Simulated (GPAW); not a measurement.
Input and output of a self-consistent single point for BaP₄Pd₂ (I4/mmm, 7 atoms in the cell) (GPAW).

Computed with LDA (Perdew-Wang 92), GPAW PAW datasets LDA (gpaw-data 1.0.1) (plane waves; GPAW 25.7.0).

The change in words: lattice scaled by 0.98. Reference geometry:
```
CELL_PARAMETERS angstrom
     -3.42191     3.42191     2.98690
      3.42191    -3.42191     2.98690
      3.42191     3.42191    -2.98690
ATOMIC_POSITIONS crystal
  Ba 0.00000 0.00000 0.00000
  P  0.27381 0.50000 0.77381
  P  0.72619 0.50000 0.22619
  P  0.50000 0.72619 0.22619
  P  0.50000 0.27381 0.77381
  Pd 0.75000 0.25000 0.50000
  Pd 0.25000 0.75000 0.50000
```

Reference input (self-consistent single point, DFT LDA (Perdew-Wang 92), plane waves, GPAW PAW datasets LDA (gpaw-data 1.0.1)): mode = pw; ecut = 550 eV; xc = LDA; kpts = 6 6 6; mesh shift (steps) = 0 0 0; occupations.name = fermi-dirac; occupations.width = 0.136 eV; nbands = -15; convergence.density = 1e-05 e/electron; convergence.energy = 1e-05 eV/electron; symmetry.symmorphic = false; symmetry.tolerance = 0.0005. This run's input differs from it in these lines:

```diff
@@ -5,12 +5,12 @@
 atoms = Atoms(['Ba', 'P', 'P', 'P', 'P', 'Pd', 'Pd'],
-              cell=[[-3.421910, 3.421910, 2.986895],
-                    [3.421910, -3.421910, 2.986895],
-                    [3.421910, 3.421910, -2.986895]],
+              cell=[[-3.353472, 3.353472, 2.927157],
+                    [3.353472, -3.353472, 2.927157],
+                    [3.353472, 3.353472, -2.927157]],
               positions=[[0.000000, 0.000000, 0.000000],
-                         [3.421910, 1.873906, -0.000000],
-                         [-0.000000, 1.548004, 2.986895],
-                         [1.548004, 0.000000, 2.986895],
-                         [1.873906, 3.421910, -0.000000],
-                         [0.000000, 3.421910, 1.493448],
-                         [3.421910, 0.000000, 1.493448]],
+                         [3.353472, 1.836428, 0.000000],
+                         [0.000000, 1.517044, 2.927157],
+                         [1.517044, 0.000000, 2.927157],
+                         [1.836428, 3.353472, 0.000000],
+                         [0.000000, 3.353472, 1.463578],
+                         [3.353472, 0.000000, 1.463578]],
               pbc=True)
```

Output, abridged:

```
     iter     time        total  log10-change:
                         energy   eigst   dens
iter:   1 --:--:--   -49.578555
iter:   2 --:--:--   -46.187508   -0.57  -1.05
iter:   3 --:--:--   -42.323216   -0.85  -1.14
iter:   4 --:--:--   -42.079740   -1.53  -1.33
iter:   5 --:--:--   -41.860618   -1.69  -1.42
   [... 5 lines left out ...]
iter:  11 --:--:--   -41.813767   -3.40  -2.61
iter:  12 --:--:--   -41.814674   -4.56  -3.08
iter:  13 --:--:--   -41.813817   -4.69  -3.14
iter:  14 --:--:--   -41.813751   -5.46  -3.31
iter:  15 --:--:--   -41.813737c  -5.73  -3.35
iter:  16 --:--:--   -41.813640c  -5.48  -3.69
iter:  17 --:--:--   -41.813637c  -6.98  -3.78
iter:  18 --:--:--   -41.813654c  -6.57  -3.86
iter:  19 --:--:--   -41.813643c  -6.74  -3.93
iter:  20 --:--:--   -41.813643c  -7.72c -4.00
iter:  21 --:--:--   -41.813651c  -6.95  -4.05
iter:  22 --:--:--   -41.813651c  -8.09c -4.14
iter:  23 --:--:--   -41.813658c  -6.78  -4.22
iter:  24 --:--:--   -41.813645c  -6.95  -4.29
iter:  25 --:--:--   -41.813644c  -7.85c -4.51
iter:  26 --:--:--   -41.813643c  -8.08c -4.55
iter:  27 --:--:--   -41.813641c  -7.99c -4.83
iter:  28 --:--:--   -41.813642c  -8.66c -5.01c
Converged after 28 iterations.

Dipole moment: (-0.000000, 0.000000, -0.000006) |e|*Ang

Energy contributions relative to reference atoms: (reference = -532394.352977)

Kinetic:        +36.130481
Potential:      -36.416539
External:        +0.000000
XC:             -40.984718
Entropy (-ST):   -0.115908
Local:           -0.484912
SIC:             +0.000000
--------------------------
Free energy:    -41.871596
Extrapolated:   -41.813642

Showing only first 2 kpts
 Kpt  Band  Eigenvalues  Occupancy
  0    29      6.46134    2.00000
  0    30      7.26327    1.99998
  0    31      8.26538    1.96258
  0    32     10.78801    0.00000

  1    29      6.93894    2.00000
  1    30      7.61730    1.99968
  1    31      8.39301    1.90707
  1    32     10.73787    0.00000

Fermi level: 8.80393

No gap
   [... lines left out ...]
  1 P     0.00000   -0.63777    0.00000
  2 P    -0.00000    0.63777    0.00000
  3 P     0.63777   -0.00000    0.00000
  4 P    -0.63777    0.00000    0.00000
  5 Pd   -0.00000    0.00000    0.00000
  6 Pd    0.00000    0.00000    0.00000

Stress tensor:
    -0.017459    -0.000000     0.000000
    -0.000000    -0.017459    -0.000000
     0.000000    -0.000000    -0.002224
Stress (GPa, Voigt): [-2.7972 -2.7972 -0.3564 -0.      0.     -0.    ]
```

The run converged in 28 iterations. GPAW prints stress with tension positive. Against the reference run the free energy drops by 9.4 meV/atom, the pressure goes from -4.24 to 1.98 GPa and the largest force goes from 0.466 to 0.638 eV/Å.

The starting cell comes from a database of computed structures (which also holds hypothetical and non-ambient phases and stackings), without a prior relaxation at this level. For this run, on top of that: lattice scaled by 0.98. Spin polarisation is off.
